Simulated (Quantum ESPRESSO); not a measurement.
Short convergence ladders for a (001) slab of Cd (cut from a parent of space group no. 194; 2 atoms in the cell)

```yaml
crystal:
  lattice:
    - [2.97106, 0.00000, 0.00000]
    - [-1.48553, 2.57301, 0.00000]
    - [0.00000, 0.00000, 16.80159]
  atoms:
    - { symbol: Cd, position: [0.66667, 0.33333, 0.58337] }
    - { symbol: Cd, position: [0.33333, 0.66667, 0.41663] }
```

Base method: PBE, GBRV 1.5 ultrasoft (PBE) pseudopotentials (plane waves; Quantum ESPRESSO 7.5).

Base settings: ecutwfc = 40 Ry; ecutrho = 200 Ry; occupations = smearing; smearing = gaussian; degauss = 0.0073499 Ry; potentials = {Cd: cd_pbe_v1.uspp.F.UPF}; K_POINTS = automatic 6 6 1 0 0 0; conv_thr = 1e-10 Ry; mixing_beta = 0.3.

The count of work is k-points × plane waves × bands × iterations; it is no time. Core times come from one kind of shared machine, to one figure; runs under 30 s give none.

**The vacuum**

The mesh stays at the base's, so the ladder's end is converged at best in this setting alone.

Only quantities that move along the ladder and can be compared are tabulated.

| vacuum between outermost atoms (Å) | free energy less the last step's (meV/atom) | largest difference of a force vector from the last step's (eV/Å) | count of work / last |
|---|---|---|---|
| 3.0 | 277.99 | 0.160 | 0.15 |
| 4.0 | 67.04 | 0.005 | 0.23 |
| 5.0 | -15.59 | 0.024 | 0.38 |
| 6.0 | -16.30 | 0.012 | 0.36 |
| 7.0 | -8.17 | 0.003 | 0.35 |
| 8.0 | -3.59 | 0.002 | 0.36 |
| 10.0 | -0.63 | 0.000 | 0.39 |
| 12.0 | -0.01 | 0.000 | 0.52 |
| 14.0 | 0.01 | 0.000 | 0.60 |
| 17.0 | -0.04 | 0.000 | 0.65 |
| 20.0 | 0.01 | 0.000 | 0.69 |
| 25.0 | 0.02 | 0.000 | 0.85 |
| 30.0 | 0.00 | 0.000 | 1.0 |

Smallest vacuum between outermost atoms (Å) that holds the forces within 0.02 eV/Å of the last step, with all finer ones: 6.0, at 0.36 of the last step's count of work; the step before is off by 0.024 eV/Å.

Smallest vacuum between outermost atoms (Å) that holds the free energy within 2 meV/atom of the last step, with all finer ones: 10.0, at 0.39 of the last step's count of work; the step before is off by 3.6 meV/atom.

Two neighbours can agree and both be off: 5.0 and 6.0 differ by 0.71 meV/atom in the free energy, yet lie about 16 meV/atom from the last step.

At the smallest vacuums the slabs nearly join into bulk Cd, which needs several k-points along the normal, while this mesh has one. The high energies at 3.0 and 4.0 Å therefore mix the slabs' interaction with a k-point error, and don't show that the slabs repel each other.

**The k-point mesh**

Only quantities that move along the ladder and can be compared are tabulated.

```tsv
K_POINTS	free energy less the last step's (meV/atom)	largest difference of a force vector from the last step's (eV/Å)	count of work / last	core time / last (rough)
automatic 3 3 1 0 0 0	79.28	0.141	0.031	–
automatic 4 4 1 0 0 0	35.26	0.325	0.032	–
automatic 5 5 1 0 0 0	106.36	0.229	0.043	–
automatic 6 6 1 0 0 0	3.48	0.175	0.060	–
automatic 7 7 1 0 0 0	-33.76	0.150	0.064	–
automatic 8 8 1 0 0 0	42.71	0.213	0.074	–
automatic 9 9 1 0 0 0	-20.15	0.008	0.096	0.2
automatic 11 11 1 0 0 0	18.13	0.048	0.13	0.2
automatic 13 13 1 0 0 0	21.10	0.081	0.16	0.2
automatic 15 15 1 0 0 0	4.77	0.115	0.20	0.2
automatic 17 17 1 0 0 0	1.77	0.022	0.26	0.3
automatic 20 20 1 0 0 0	-2.91	0.030	0.41	0.4
automatic 24 24 1 0 0 0	1.32	0.010	0.49	0.4
automatic 28 28 1 0 0 0	0.33	0.037	0.69	0.7
automatic 33 33 1 0 0 0	0.00	0.000	1.0	1
```

Coarsest K_POINTS that holds the free energy within 1 meV/atom of the last step, with all finer ones: automatic 28 28 1 0 0 0; the step before is off by 1.3 meV/atom.

Coarsest K_POINTS that holds the forces within 0.02 eV/Å: not settled: the last two steps still differ by 0.037 eV/Å, over half the tolerance, so the ladder does not show it.

**The plane-wave cutoff**

Moved along: ecutrho.

The mesh stays at the base's, so the ladder's end is converged at best in this setting alone.

Only quantities that move along the ladder and can be compared are tabulated.

```tsv
ecutwfc	free energy less the last step's (meV/atom)	largest difference of a force vector from the last step's (eV/Å)	count of work / last
20 Ry	2210.76	0.045	0.16
24 Ry	314.25	0.013	0.15
28 Ry	145.46	0.003	0.29
34 Ry	132.09	0.000	0.30
40 Ry	95.55	0.001	0.38
48 Ry	89.21	0.001	0.50
60 Ry	27.79	0.000	0.60
80 Ry	0.00	0.000	1.0
```

Coarsest ecutwfc that holds the free energy within 5 meV/atom: not settled: the last two steps still differ by 28 meV/atom, over half the tolerance, so the ladder does not show it.

Coarsest ecutwfc that holds the forces within 0.01 eV/Å of the last step, with all finer ones: 28 Ry, at 0.29 of the last step's count of work; the step before is off by 0.013 eV/Å.

On the base run: the starting cell has typed, rounded lattice constants, without a prior relaxation at this level. The slab is cut from that crystal, and its faces are unrelaxed. Its lattice was rescaled by up to half a per cent. Without a gap this mesh is coarse (it stands for a supercell whose shortest in-plane vector is 18 Å).
